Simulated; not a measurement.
Si3Ru2 (Pbcn, No. 60), treated with PBE (PAW).

Settings: plane-wave cutoff 500 eV, no spin polarisation, scalar-relativistic PAW data made under PBE.

Computed at the level's own relaxed cell.

Problem. Predict the equilibrium volume per atom.

Solution. 
- equilibrium volume per atom: 13.95 Å³/atom

Note: the relaxation could not lower the start's symmetry, so the cell can be a saddle point above a distorted one.

The program is an electronic-structure code.
